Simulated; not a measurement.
Here is the system:

```xyz
3
Lattice="3.9725 0.0000 0.0000 1.9863 3.4403 0.0000 0.0000 0.0000 17.7207" Properties=species:S:1:pos:R:3 pbc="T T T"
Te     3.9725     2.2935     7.4513
Pt     0.0000     0.0000     8.8604
Te     1.9863     1.1468    10.2694
```

No spin polarisation.

The values are results of Kohn–Sham DFT with the PBE-D3(BJ) functional, run with PAW and 420 eV plane waves, without spin-orbit coupling, not measurements. Settings: 14×14×1 k-points, 0.05 eV Fermi–Dirac smearing. The cell is a slab with vacuum along z.

Predict the valence-band top at Γ, gap character, band gap and layer's space group.

The valence-band top at Γ (three highest levels, from the VBM) is 0.00, 0.00, -0.80 eV. The gap character is indirect, Γ → K–Γ (29 % along) and the band gap comes out as 0.66 eV. The layer's space group (with vacuum) is P-3m1 (No. 164).

Spin-orbit coupling, missing from the scalar runs, can matter with Pt and Te. Whether these cells are dynamically stable was not tested. The cell was made from PtTe$_{2}$ (space group P-3m1, No. 164; layered) by this change: a free-standing slab of 1 layer (3 atoms, 3 a layer) is cut normal to the stacking axis, with 15 Å of vacuum and the in-plane cell relaxed.
